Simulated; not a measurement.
**Mo: response to strain**

The reference is Mo in the bcc (W type) structure (space group Im-3m, No. 229; a = 3.1510 Å; relaxed with 0.1 eV smearing).

Strains are applied to the cell and any free atomic positions relax.

The values are results of r2SCAN, spin-orbit coupling left out, not measurements.

Candidates:
(a) isotropic strain −2.50 %
(b) isotropic strain −1.00 %
(c) isotropic strain −3.00 %
(d) isotropic strain −2.00 %
(e) isotropic strain −0.50 %

Notes on the quantities. energy relative to the base: free energy F.

### Question
Order them by energy relative to the base, lowest first.

### Answer
(e) isotropic strain −0.50 % (+3.0 meV/atom), (b) isotropic strain −1.00 % (+12 meV/atom), (d) isotropic strain −2.00 % (+51 meV/atom), (a) isotropic strain −2.50 % (+81 meV/atom), (c) isotropic strain −3.00 % (+118 meV/atom)

Whether these cells are dynamically stable was not tested. All final runs are without spin polarisation.
